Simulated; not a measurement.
Subject: the energy of one form of Si over another. The value is E(A) − E(B), in meV per atom.

A: Si (I4₁/amd), 2 atoms in the cell; this is a cell whose start was taken from, or built on, an entry of a structure database, and that this text hasn't matched to a measured one, k-point mesh 14×14×14 on the run's own vectors.
```
CELL_PARAMETERS angstrom
      0.00000     0.00000     2.67006
     -2.39840     2.39840     1.33503
     -2.39840    -2.39840     1.33503
ATOMIC_POSITIONS crystal
  Si 0.50000 0.00000 0.00000
  Si 0.75000 0.50000 0.50000
```

B: Si (diamond, Fd-3m), 2 atoms in the cell, k-point mesh 10×10×10 on the run's own vectors.
```yaml
crystal:
  lattice:
    - [0.00000, 2.73485, 2.73485]
    - [2.73485, 0.00000, 2.73485]
    - [2.73485, 2.73485, 0.00000]
  atoms:
    - { symbol: Si, position: [0.75000, 0.75000, 0.75000] }
    - { symbol: Si, position: [0.50000, 0.50000, 0.50000] }
```

All numbers come from an electronic-structure code, plane waves with PAW, its PAW set soft_1, cutoff 420 eV, 500 eV for r2SCAN. The structures are at rest with PBE; other levels are single points on them. Neutral cells; Fermi-Dirac smearing of at most 0.05 eV in the solids, energies taken to zero width. The lattices are those relaxed with PBE, so at other levels the solids can be strained, which adds to the spread. A dispersion term (D3(BJ), or D4 for r2SCAN) was computed beside these levels and is taken off wherever the name lacks it. Static lattices, no vibrational contributions. No phonons were computed, so the higher form may be unstable once its symmetry is let go.

**Question.** What value does r2SCAN give?

**Answer.** 427 meV/atom for A less B, so Si (diamond, Fd-3m) (B) lies lower.

**Question.** How does the value move with the functional?

**Answer.** 
| Method | value (meV/atom) | less r2SCAN |
|---|---|---|
| PBE | 290 | -137 |

The levels shown span 137 meV/atom, from PBE (290) to r2SCAN (427).
